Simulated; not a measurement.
Take Y in the hcp (Mg type) structure (space group P6_3/mmc, No. 194; a = 3.6557 Å, c = 5.6788 Å) as the base. Axes: x lies along a and z along c of the hexagonal cell.

Computed with an electronic-structure code, PBE, PAW, cutoff 420 eV, no SOC, earlier PAW set.

Now apply this change: a free-standing slab of 7 layers (7 atoms, 1 a layer) is cut normal to the z axis, with 15 Å of vacuum and the in-plane cell held at bulk.

**Question.** Estimate the effect on the excess energy per area of both faces.

**Answer.** The excess energy per area of both faces (slab less bulk energy over the cell's area: twice a surface energy) is 2.0 J/m² (uncertain by up to 0.10 J/m²).

**Question.** What happens to the change of the spacing d12 from its bulk value of 2.839 Å?

**Answer.** The change of the spacing d12 from its bulk value of 2.839 Å comes out as -2.5 %.

The excess energy carries the mismatch between the slab's and the bulk's meshes. No phonon test of stability was made. The final runs are not spin-polarised.
